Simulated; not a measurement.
## A computed series for P-6m2 Ti2InB2: response to strain

Start from Ti₂InB₂ (space group P-6m2, No. 187; a = 3.056 Å, c = 7.829 Å; a layered ternary boride that has been synthesised). Axes: x lies along a and z along c of the hexagonal cell.

Strains are applied to the cell and any free atomic positions relax; under biaxial strain the out-of-plane vector relaxes too.

Calculations: DFT with PBEsol, PAW potentials and a 420 eV plane-wave cutoff, scalar-relativistic without spin-orbit coupling.

Notes on the quantities. pressure: mean of the normal stresses, compression positive.

```csv
variant,pressure,volume per atom,space group
base,0.0 GPa,12.66 Å³,P-6m2 (No. 187)
"biaxial strain −2.73 %, plane normal [001], relaxed out of plane",8.4 GPa,12.13 Å³,P-6m2 (No. 187)
"biaxial strain +1.35 %, plane normal [001], relaxed out of plane",-3.5 GPa,12.93 Å³,P-6m2 (No. 187)
"biaxial strain +1.63 %, plane normal [001], relaxed out of plane",-4.1 GPa,12.98 Å³,P-6m2 (No. 187)
tensor shear ε_xz = +2.27 %,0.3 GPa,12.66 Å³,C2 (No. 5)
```

Without a gap, meshes like the base's 17×17×6 leave anisotropic stresses uncertain by several tenths of a GPa, and small strain energies with them. Whether these cells are dynamically stable was not tested. The final runs are not spin-polarised. An odd electron count without spin: Ti2InB2.
